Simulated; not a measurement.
Si vacancy + B on the C site in 3C silicon carbide (the name describes the start): one set of geometries, relaxed with PBE, evaluated (PAW, plane waves to 420 eV, 500 eV under r2SCAN) with PBE, r2SCAN.

Details: 64-site cell; 2×2×2 shifted k-points; start: the Si site; C 1.90 Å away; charged states image-corrected; energies good to tenths of an eV; relaxed from one start, so a lower configuration may exist.

```json
[
 {"quantity": "host gap (eV)", "PBE": "1.37", "r2SCAN": "…"},
 {"quantity": "ε(0/−1) above the VBM (eV)", "PBE": "0.70", "r2SCAN": "…"},
 {"quantity": "neutral formation energy against alpha boron, graphite, silicon (eV)", "PBE": "8.11", "r2SCAN": "…"},
 {"quantity": "largest moment on one atom at charge 0 (μB)", "PBE": "0.20", "r2SCAN": "…"},
 {"quantity": "largest moment on one atom at charge −1 (μB)", "PBE": "0.30", "r2SCAN": "…"}
]
```

Problem. Given the lower rungs, what does r2SCAN give?

Solution. 
- host gap (eV), r2SCAN: 1.72
- ε(0/−1) above the VBM (eV), r2SCAN: 0.72
- neutral formation energy against alpha boron, graphite, silicon (eV), r2SCAN: 8.46
- largest moment on one atom at charge 0 (μB), r2SCAN: 0.37
- largest moment on one atom at charge −1 (μB), r2SCAN: 0.34

The program is a code for electronic structure.
